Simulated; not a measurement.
Start of a relaxation of rock-salt NbN (1 1 1) on wurtzite AlN (0 0 1) (film strained to the substrate, started from cuts of the bulks and a machine-learned relaxation; slabs Al6N6 and N4Nb4, which can lie off the formulas), prepared with a machine-learned potential:

```xyz
20
Lattice="3.1303 0.0000 -0.1003 1.5651 2.7109 -0.0656 -0.3110 -0.5996 26.1692" Properties=species:S:1:pos:R:3 pbc="T T T"
Al     1.2386     0.8587     1.6678
Al     2.8624     1.7682     4.1322
N      1.2788     0.8621     3.5675
N      2.7831     1.7587     1.0213
Al     1.3615     0.8743     6.6889
Al     3.0100     1.7919     9.1313
N      1.4244     0.8845     8.5836
N      2.9078     1.7743     6.0207
Al     1.5382     0.9066    11.6791
Al     3.2164     1.8451    14.1280
N      1.6283     0.9366    13.5798
N      3.0828     1.8066    11.0340
N      3.4061     1.9145    16.0137
N      0.4414     0.1604    18.5918
N      2.2010     1.1004    21.1433
N      3.8954     2.0187    23.7178
Nb     1.8722     1.0006    17.2239
Nb     3.7247     2.0643    19.7822
Nb     0.7062     0.1527    22.5092
Nb     2.3862     1.1358    24.9332
```

Computed with PBE (plane waves to 420 eV, PAW). Spin–orbit coupling is left out; the runs are not spin-polarised. Its k-point mesh 11×11×1, Fermi–Dirac width 0.05 eV.

Held fixed: cell quantities a, b, gamma; free forces relaxed under 0.04 eV/Å.

Task: What does it relax into, and how much energy is released?

Result: The energy falls by 0.422 eV, and the end has space group Cm.

```xyz
20
Lattice="3.1294 -0.0002 -0.1249 1.5644 2.7107 -0.0858 -0.5279 -0.6772 25.8124" Properties=species:S:1:pos:R:3 pbc="T T T"
Al     1.1470     0.8293     1.5046
Al     2.8128     1.7546     3.9447
N      1.2245     0.8463     3.4200
N      2.6889     1.7276     0.8701
Al     1.3493     0.8732     6.5227
Al     3.0149     1.7986     8.9605
N      1.4266     0.8903     8.4349
N      2.8899     1.7713     5.8571
Al     1.5515     0.9172    11.5392
Al     3.2169     1.8425    13.9745
N      1.6286     0.9341    13.4520
N      3.0920     1.8152    10.8728
N      3.2942     1.8591    15.8792
N      0.2593     0.0727    18.3765
N      1.9283     0.9991    20.9038
N      3.5953     1.9250    23.3886
Nb     1.7747     0.9655    17.0763
Nb     3.4352     1.8901    19.3973
Nb     0.4149     0.1068    22.2511
Nb     2.0747     1.0312    24.5523
```
